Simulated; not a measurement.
**GaCuSe2, response to strain**

Take GaCuSe2 in the chalcopyrite structure (space group I-42d, No. 122; a = 5.5084 Å, c = 10.9615 Å) as the base. Axes: x, y, z lie along a, b, c of the conventional cell.

Strains are applied to the cell and any free atomic positions relax; under biaxial strain the out-of-plane vector relaxes too.

Method: LDA/PAW, scalar-relativistic without spin-orbit coupling.

```tsv
biaxial strain, plane normal [001], relaxed out of plane (%)	out-of-plane strain (%)
-3	3.62
-2.25	?
-1.5	1.81
-0.75	0.91
0	0.00
```

Q: Fit ε⊥ = −νε + γε² (strains in %) to the rows shown and predict the withheld row.

A: Least squares on the printed values gives ν = 1.21 (the biaxial Poisson response) and γ = -0.001 (largest residual 0.00 %); this predicts 2.72 %, and the run gives 2.72 %, in agreement.

No phonon test of stability was made. All final runs are without spin polarisation.
